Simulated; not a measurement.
Convergence study of the plane-wave cutoff for ZrC (I4mm, 2 atoms in the cell)

```
ZrC
1.0
    0.00000     2.35705     2.35705
    2.35705     0.00000     2.35705
    2.35705     2.35705     0.00000
Zr C
1 1
Direct
  0.01061   0.01061   0.98939
  0.50000   0.50000   0.50000
```

Method of the run: PBE (plane waves, PAW).

Base settings: basis.ecutwfc = 420 eV; kpoints.mp_grid.grid = 12 12 12; hamiltonian.xc = pbe; hamiltonian.pseudopotentials = {kind: paw} (the program's default PAW files); scf.occupations.method = fermi_dirac; scf.occupations.width = 0.1 eV.

The second cell is the first with its lattice scaled by 0.98.

The mesh stays at the base's, so the ladder's end is converged at best in this setting alone.

The first pressure column holds the program's estimate of the finite-basis (Pulay) stress, which hides part of the cutoff error; the other is without it.

Only quantities that move along the ladder and can be compared are tabulated.

The count of work is k-points × plane waves × bands × iterations; it is no time. 

The starting cell has typed, rounded lattice constants, without a prior relaxation at this level. Its lattice was rescaled by up to half a per cent. One atom was moved a little off its site on purpose.

| basis.ecutwfc | free energy less the last step's (meV/atom) | energy of the compressed cell less the first (meV/atom) | pressure (GPa) | pressure without the Pulay estimate (GPa) | largest difference of a force vector from the last step's (eV/Å) | count of work / last |
|---|---|---|---|---|---|---|
| 145 eV | 5952.28 | 120.11 | 16.71 | -187.09 | 0.395 | 0.059 |
| 170 eV | 2895.90 | 59.72 | -0.43 | -110.98 | 0.162 | 0.071 |
| 190 eV | 1729.66 | -4.51 | -7.48 | -74.83 | 0.027 | 0.088 |
| 210 eV | 1051.54 | 10.54 | -4.04 | -49.28 | 0.105 | 0.088 |
| 230 eV | 614.88 | 36.79 | 1.80 | -30.91 | 0.071 | 0.094 |
| 250 eV | 343.66 | 41.65 | 2.19 | -18.70 | 0.033 | 0.14 |
| 295 eV | 86.71 | 36.55 | 0.40 | -5.94 | 0.009 | 0.16 |
| 335 eV | 25.81 | 33.03 | -0.31 | -2.45 | 0.009 | 0.18 |
| 380 eV | 6.36 | 31.97 | -0.52 | -1.14 | 0.002 | 0.24 |
| 420 eV | 1.75 | 31.79 | -0.54 | -0.74 | 0.000 | 0.28 |
| 460 eV | 0.51 | 31.82 | -0.53 | -0.58 | 0.000 | 0.29 |
| 505 eV | 0.29 | 31.83 | -0.53 | -0.53 | 0.000 | 0.34 |
| 565 eV | 0.23 | 31.82 | -0.53 | -0.54 | 0.000 | 0.43 |
| 630 eV | 0.13 | 31.81 | -0.53 | -0.54 | 0.000 | 0.49 |
| 735 eV | 0.05 | 31.80 | -0.53 | -0.54 | 0.000 | 0.65 |
| 840 eV | 0.03 | 31.80 | -0.53 | -0.53 | 0.000 | 0.76 |
| 1010 eV | 0.00 | 31.80 | -0.53 | -0.54 | 0.000 | 1.0 |

Coarsest basis.ecutwfc that holds the free energy within 1 meV/atom of the last step, with all finer ones: 460 eV, at 0.29 of the last step's count of work; the step before is off by 1.8 meV/atom.

Coarsest basis.ecutwfc that holds the pressure without the Pulay estimate within 0.5 GPa of the last step, with all finer ones: 420 eV, at 0.28 of the last step's count of work; the step before is off by 0.61 GPa.

Coarsest basis.ecutwfc that holds the pressure within 0.5 GPa of the last step, with all finer ones: 335 eV, at 0.18 of the last step's count of work; the step before is off by 0.93 GPa.

The energy difference between the two cells stays within 1 meV/atom of the last step's from 380 eV on, the total only from 460 eV on: much of the error is common to both cells and cancels.

At the lowest cutoff the pressure without the Pulay estimate lies 187 GPa under the last step's, the usual sign of Pulay stress in an incomplete plane-wave basis.

Keys are those of the program.
